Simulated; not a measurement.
# Cost and accuracy: interaction energy of the frozen layers of GaS on GaS (facing atoms over hollows or bridges), by plane-wave cutoff

Single points on one relaxed geometry. Cost is the processor time of all runs that the value needs, as a ratio to the cheapest row; the runs were made on one class of machine, shared with other work, so the ratios are rough and given to one figure. The usual setting is 420 eV.

Level: PBE+D3(BJ), plane waves and PAW. No spin–orbit coupling.

Settings tried: 260 eV; 320 eV; 370 eV; 420 eV; 520 eV; 650 eV. The reference row is 650 eV, with -17.92 meV/Å².

Estimate the value and relative cost of each setting, and say which suffices for 0.50 meV/Å².


```csv
setting,relative cost,interaction energy of the frozen layers (meV/Å²)
260 eV,1,-18.54
320 eV,1,-17.96
370 eV,1,-17.92
420 eV,2,-17.92
520 eV,3,-17.92
650 eV,4,-17.92
```

Every row stays within 0.50 meV/Å² of the reference from 320 eV on (miss -0.04 meV/Å²), at a relative cost of 1 against 4.
